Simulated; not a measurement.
A 64-atom cell of Li on the C site + N on the C site + N on the C site + N on the C site + N on the C site in diamond, charge +1, off equilibrium (a step of a relaxation). These are PBE, PAW (plane waves to 420 eV) values and carry that method's errors. 2×2×2 shifted k-points, no spin polarisation. The relaxation began from host sites, with small random moves.

```
64
Lattice="7.143 0.000 0.000 0.000 7.143 0.000 0.000 0.000 7.143" Properties=species:S:1:pos:R:3 pbc="T T T"
Li     0.054     0.002    -0.026
C      0.007     1.780     1.845
N      0.941     0.899     0.929
C      0.896     2.664     2.620
C      1.839     0.028     1.784
C      1.779     1.845     0.009
C      2.646     0.867     2.722
C      2.677     2.675     0.833
C     -0.015    -0.042     3.612
C     -0.019     1.784     5.414
C      0.906     0.877     4.408
C      0.906     2.736     6.240
C      1.766     0.044     5.394
C      1.788     1.778     3.575
C      2.635     0.910     6.287
C      2.673     2.679     4.471
C      0.058     3.579    -0.015
C      0.035     5.310     1.772
C      0.841     4.442     0.914
C      0.877     6.261     2.622
C      1.784     3.566     1.779
C      1.835     5.356     0.035
C      2.687     4.468     2.678
C      2.639     6.291     0.873
C     -0.009     3.569     3.572
C      0.060     5.361     5.355
C      0.910     4.418     4.430
N      0.927     6.226     6.207
C      1.782     3.565     5.362
C      1.793     5.354     3.576
C      2.665     4.497     6.299
C      2.623     6.246     4.444
C      3.578    -0.052     0.030
C      3.568     1.786     1.794
C      4.485     0.871     0.841
C      4.466     2.687     2.677
C      5.409    -0.025     1.770
C      5.306     1.784    -0.032
C      6.287     0.849     2.661
C      6.209     2.686     0.850
C      3.580     0.001     3.574
C      3.578     1.782     5.362
C      4.436     0.880     4.413
C      4.479     2.651     6.301
C      5.329     0.039     5.394
C      5.365     1.785     3.568
N      6.206     0.853     6.250
C      6.272     2.653     4.415
C      3.576     3.572     0.008
C      3.579     5.359     1.790
C      4.434     4.435     0.850
C      4.509     6.226     2.711
C      5.359     3.566     1.779
C      5.302     5.362    -0.023
C      6.219     4.513     2.662
N      6.236     6.271     0.947
C      3.570     3.563     3.574
C      3.580     5.361     5.358
C      4.461     4.459     4.458
C      4.515     6.281     6.259
C      5.354     3.564     5.362
C      5.354     5.359     3.563
C      6.231     4.514     6.221
C      6.229     6.263     4.519
```

Question: Which atoms (counted from 1) feel the largest forces, and how much energy is released by the end of this relaxation?

Answer: 
```csv
atom,Fx,Fy,Fz,size (eV/Å)
N47,-2.39,5.36,-2.87,6.54
N3,2.13,4.11,2.33,5.19
N56,-1.76,-4.44,0.18,4.78
N28,2.78,-2.98,-2.04,4.56
C18,-3.03,2.63,0.87,4.10
```
Relaxation lowers the energy by 4.69 eV.
